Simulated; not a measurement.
**Cubic perovskite RbZnF3**

Computed with PBEsol (plane waves, PAW).

Run with plane-wave cutoff 500 eV, 10×10×10 k mesh, Fermi–Dirac smearing 0.05 eV, scalar-relativistic PAW data made under PBE.

Cell (relaxed at this level):

```yaml
crystal:
  lattice:
    - [4.10547, 0.00000, 0.00000]
    - [0.00000, 4.10547, 0.00000]
    - [0.00000, 0.00000, 4.10547]
  atoms:
    - { symbol: Rb, position: [0.00000, 0.00000, 0.00000] }
    - { symbol: Zn, position: [0.50000, 0.50000, 0.50000] }
    - { symbol: F, position: [0.50000, 0.00000, 0.50000] }
    - { symbol: F, position: [0.00000, 0.50000, 0.50000] }
    - { symbol: F, position: [0.50000, 0.50000, 0.00000] }
```

```json
{
  "band_gap": "3.73 eV (on the SCF k mesh)"
}
```

Spin–orbit coupling is not included.

The computed numbers hold no vibrational or temperature effects.

It cost very roughly 40 core-seconds of CPU time.
